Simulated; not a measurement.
The reference is AgI in the rock salt structure (space group Fm-3m, No. 225; a = 5.985 Å; a cell from a computed database, its experimental status unchecked).

It is then changed as follows: a hydrostatic pressure of 3 GPa.

Levels (PAW): PBEsol (420 eV, spin-orbit coupling left out); PBEsol+SOC (420 eV, with spin-orbit coupling).

The geometry is relaxed with PBEsol.

PBEsol pressure: 3.0 GPa
PBEsol band gap: 0.22 eV

With PBEsol+SOC at the same geometry, the pressure stays 3.0 GPa; the band gap changes from 0.22 eV to zero.

Single points use the geometry relaxed with PBEsol. Differences between runs with and without spin-orbit coupling are approximate. With I present, leaving out spin-orbit coupling can change the band edges. Load acts through the strain it causes; cell and atoms are relaxed under it. No phonon test of stability was made. This is not the structure that AgI has at room temperature and ambient pressure. The zero or small gap of AgI under pressure 3 GPa can change with the level of theory.
